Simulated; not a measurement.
```xyz
16
Lattice="8.0989 0.0000 0.0000 0.0000 6.9991 -0.0001 0.0000 -0.0001 6.6416" Properties=species:S:1:pos:R:3 pbc="T T T"
In     0.0000     2.2905     0.0147
Ga     4.0494     2.3398    -0.0098
In     2.1067     5.8583     0.0100
In     5.9922     5.8583     0.0100
Ga     2.0984     1.1775     3.3247
Ga     6.0005     1.1775     3.3247
Ga     4.0494     4.6332     3.3159
In     0.0000     4.6590     3.3287
P      0.0000     2.1726     2.5868
P      4.0494     2.3623     2.4311
P      2.1424     5.8856     2.5769
P      5.9564     5.8856     2.5769
P      2.1427     1.2339     5.7302
P      5.9562     1.2339     5.7302
P      4.0494     4.5213     5.7135
P      0.0000     4.7029     5.8796
```

The mixing enthalpy is taken against the end members in the wurtzite type (which need not be the stable form of GaP and InP), relaxed in the same cell and mesh.

Calculation: PBE (plane waves to 420 eV, PAW). Scalar-relativistic, without spin–orbit coupling; PBE gaps are too small against experiment. Its k-point mesh 3×4×4, Fermi–Dirac width 0.01 eV.

Question: Give the composition and order of this alloy cell, and its volume, bond lengths, mixing enthalpy and gap.

Answer: A 16-atom cell of (Ga,In)P started in the wurtzite structure, site fractions Ga 0.500, In 0.500, short-range order 0.00 among the nearest mixed sites of the first mixed sublattice (0 is random, a negative value favours unlike neighbours), space group Pm at the end.
- volume per atom: 23.53 Å³
- In–P bonds (within 1.22 times the sum of covalent radii): 2.556 Å on average, from 2.524 to 2.595 (16)
- Ga–P bonds (within 1.22 times the sum of covalent radii): 2.413 Å on average, from 2.367 to 2.451 (16)
- mixing enthalpy per site of the mixed sublattice: 44 meV
- departure of the mean lattice parameter from Vegard's line: under 0.15 %, inside the noise of the relaxations
- PBE gap over the mesh and listed points off it: 0.73 eV
